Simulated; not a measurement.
The reference is CsSnBr$_{3}$ in the cubic perovskite structure (space group Pm-3m, No. 221; a = 5.7645 Å). Axes: x, y, z lie along the cube axes.

Computed with PBEsol (plane waves to 420 eV, PAW, without spin-orbit coupling).

A first run, uniaxial strain ε_yy = +1.66 %, gives secant values C11 ≈ 48 GPa and C12 ≈ 6.9 GPa from its stress. A second run applies biaxial strain −0.86 %, plane normal [001], relaxed out of plane.

Q: What does linear elasticity predict for −ε⊥/ε∥ in the second run, and what does the run give?

A: Linear elasticity: 2 C12/C11 = 0.29. The run gives 0.28; any difference comes from nonlinear terms at these strains and numerical noise.

No phonon test of stability was made. Many cubic perovskites are stable only at high temperature; tilts and polar distortions were not tested.

The program is a code for electronic structure.
